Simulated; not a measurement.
**K with two functionals, K → Ca**

Start from K in the bcc (W type) structure (space group Im-3m, No. 229; a = 5.279 Å).

(Cell as relaxed with PBE.)

Levels (PAW, earlier PAW set): PBE (420 eV, no spin-orbit coupling); r2SCAN (500 eV, no SOC).

Each level relaxes its own structure.

```csv
base,PBE,r2SCAN
volume per atom,73.58 Å³,76.32 Å³
lattice parameter a,5.279 Å,5.344 Å
band gap,zero,zero
```

Perturbation: Ca takes the place of K on all its sites, then cell and atoms are relaxed.

```
quantity                 PBE   r2SCAN
-------------------  -------  -------
lattice parameter a  4.384 Å  4.425 Å
band gap                zero     zero
```

PBE's lattice parameter a lies 0.041 Å below r2SCAN's (0.9 %); the two agree on the band gap. Neither level is exact; r2SCAN is the comparison here, not a measurement.

Whether these cells are dynamically stable was not tested. This is not the structure that Ca has at room temperature and ambient pressure.
